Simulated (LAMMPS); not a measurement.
LAMMPS 22 Jul 2025, classical MD, ReaxFF (ffield.reax.ZnOH): ZnO, 13824 atoms.

```json
{
  "task": "MD, nve",
  "potential": "ReaxFF, ffield.reax.ZnOH",
  "copies_of_the_repeat_unit": "12×12×12",
  "shape (slab and sphere leave vacuum in the box)": "bulk",
  "temperature": "800 K",
  "steps": "150",
  "timestep": "0.25 fs",
  "neighbor_skin": "2 Å",
  "neigh_modify": "every 1 delay 0 check yes",
  "thermo": "100",
  "tolerance of fix qeq/reaxff": "1e-06",
  "newton": "on (default)",
  "atom_modify sort (bins of 2 Å where set)": "1000 (default)",
  "comm_style": "brick (default)",
  "box": "39.0 × 67.5 × 62.5 Å",
  "start": "generated wurtzite lattice, warmed in an untimed run",
  "compared_values": "energy and forces of the first step, drift over the run"
}
```

Hardware: Arm Neoverse V2, 96 cores on 1 socket, no SMT, 1 L3 cache group; 94 cores' worth of CPU time may be used.

Each time is the median wall time of two to five repeats, run one at a time on the otherwise empty machine; start-up is included. Processes are pinned to neighbouring cores unless said otherwise. The build: PyPI wheel: MPICH, OPENMP and OPT packages; another build can shift the numbers. Scratch files lie in a memory file system. A preparatory run goes ahead and isn't timed.

The candidates, on 32 cores each, agree within 1.0 meV/atom in energy, 10 meV/Å in forces on 48 atoms, 0.20 meV an atom in drift of the total energy:
A. 8 ranks × 4 threads, suffix = omp
B. 4 ranks × 8 threads, suffix = omp
C. 16 ranks × 2 threads, suffix = omp
D. 32 ranks, suffix = none (plain styles) (default)
E. 32 ranks, suffix = omp

**Question.** Which would you take for the shortest time to solution?

**Answer.** D and C, at 8.7 s to 9.1 s, level within 8 % or the scatter of repeats. At the other end B takes 1.5× as long.

```json
[
 {"candidate": "D", "wall time": "8.7 s", "repeats": "3 runs within 1 %", "neighbour list builds": "0"},
 {"candidate": "C", "wall time": "9.1 s", "repeats": "3 runs within 1 %", "neighbour list builds": "0"},
 {"candidate": "A", "wall time": "9.7 s", "repeats": "3 runs within 2 %", "neighbour list builds": "0"},
 {"candidate": "E", "wall time": "9.9 s", "repeats": "3 runs within 2 %", "neighbour list builds": "0"},
 {"candidate": "B", "wall time": "13 s", "repeats": "2 runs within 1 %", "neighbour list builds": "0"}
]
```

From the slowest to the fastest: The largest move is in pair forces (Pair): 9.2 s to 6.3 s. As resolved by the program: grid of ranks 1 by 2 by 2 against 2 by 4 by 4.
